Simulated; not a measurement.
We look at the energy of the reaction as written. Reaction: 1/4 cell B + 3/8 N2 (gas) → cell A. Negative: the products are lower in energy.

Cell A: a slab of Mo (bcc, Im-3m) cut along (110), 6 atoms, oblique cell of 3.16 × 2.74 Å (7.1 Å²), symmetry Cm within 0.02 Å, 10.0 Å thick under 16 Å of vacuum, in-plane vectors held at the crystal's; planes from bottom to top: Mo × 5 | N, its two faces unlike (dipole correction applied); added, foreign or displaced atoms, above the top plane: N bound to 3 Mo at 1.95–1.99 Å; spin state with PBE: run without spin, k-point mesh 18×21×1.
```xyz
6
Lattice="3.1611 0.0000 0.0000 1.5805 2.2352 0.0000 0.0000 0.0000 26.4020" Properties=species:S:1:pos:R:3 pbc="T T T"
Mo    -0.0001     0.0574     8.1130
Mo     1.5804     0.0574    10.2492
Mo     0.0000     0.0558    12.4888
Mo     1.5806     0.0385    14.7325
Mo     0.0001    -0.0838    17.0792
N      1.5806     0.4335    18.0915
```

Cell B: a slab of Mo (bcc, Im-3m) cut along (110), 21 atoms, oblique cell of 6.32 × 5.48 Å (28.3 Å²), symmetry Cm within 0.02 Å, 9.9 Å thick under 16 Å of vacuum, in-plane vectors held at the crystal's; planes from bottom to top: Mo4 × 5 | N, its two faces unlike (dipole correction applied); added, foreign or displaced atoms, above the top plane: N bound to 3 Mo at 1.95–2.14 Å; spin state with PBE: run without spin, k-point mesh 9×10×1.
```yaml
crystal:
  lattice:
    - [6.32217, 0.00000, 0.00000]
    - [3.16109, 4.47045, 0.00000]
    - [0.00000, 0.00000, 26.40202]
  atoms:
    - { symbol: Mo, position: [0.99985, 0.00126, 0.30715] }
    - { symbol: Mo, position: [0.49892, 0.00127, 0.30715] }
    - { symbol: Mo, position: [0.99821, 0.50356, 0.30641] }
    - { symbol: Mo, position: [0.50075, 0.49850, 0.30636] }
    - { symbol: Mo, position: [0.74940, 0.50136, 0.38786] }
    - { symbol: Mo, position: [0.24923, 0.50141, 0.38784] }
    - { symbol: Mo, position: [0.74924, 0.00153, 0.38751] }
    - { symbol: Mo, position: [0.24972, 0.00057, 0.38675] }
    - { symbol: Mo, position: [0.99789, 0.00182, 0.47293] }
    - { symbol: Mo, position: [0.50022, 0.00200, 0.47293] }
    - { symbol: Mo, position: [0.00118, 0.49766, 0.47223] }
    - { symbol: Mo, position: [0.49741, 0.50523, 0.47224] }
    - { symbol: Mo, position: [0.74994, 0.50146, 0.55891] }
    - { symbol: Mo, position: [0.24859, 0.50144, 0.55893] }
    - { symbol: Mo, position: [0.75138, 0.99733, 0.55559] }
    - { symbol: Mo, position: [0.24920, 0.00163, 0.55737] }
    - { symbol: Mo, position: [0.99927, 0.00408, 0.64224] }
    - { symbol: Mo, position: [0.49654, 0.00412, 0.64222] }
    - { symbol: Mo, position: [0.99155, 0.51692, 0.64108] }
    - { symbol: Mo, position: [0.51223, 0.47559, 0.63735] }
    - { symbol: N, position: [0.19680, 0.10627, 0.68255] }
```

Reference: an isolated N2 molecule (singlet) in a box of 11 × 11 × 13 Å.

All numbers come from an electronic-structure code, plane waves with PAW, the program's default PAW set, cutoff 420 eV, 500 eV for r2SCAN. The structures are at rest with PBE, within the held lattices; other levels are single points on them. Neutral cells; Fermi-Dirac smearing of at most 0.10 eV in the solids, energies taken to zero width. The lattices are those relaxed with PBE, so at other levels the solids can be strained, which adds to the spread. Larger cells are relaxed from a start prepared with the learned potential CHGNet till forces fall under 0.03 eV/Å, which some starts already meet. A dispersion term (D3(BJ), or D4 for r2SCAN) was computed beside these levels and is taken off wherever the name lacks it. The PAW files were made for PBE and serve at the other functionals too. Space groups of crystals are read within 0.01 Å. Nuclei at rest; no vibrational terms. The structures are the rest points that the relaxations reached, not proven lowest. The d electrons get no Hubbard U. No correction for cell size. The cells' k-point meshes differ in density, so the last digit is unsettled. Cell A has symmetry Cm within 0.02 Å and got no random move, so less symmetric positions, which may lie lower, weren't tried. Cell B has symmetry Cm within 0.02 Å and got no random move, so less symmetric positions, which may lie lower, weren't tried.

### Question
Predict the value from r2SCAN.

### Answer
-0.31 eV, for 1/4 cell B + 3/8 N2 (gas) → cell A.

### Question
List the value at the remaining levels and say how far they part.

### Answer
```tsv
Functional	value (eV)	less r2SCAN
PBE	-0.21	0.10
```

Both levels give a negative energy, and r2SCAN's is lower by 0.10 eV. Without a measured value, this doesn't show which is nearer the truth.
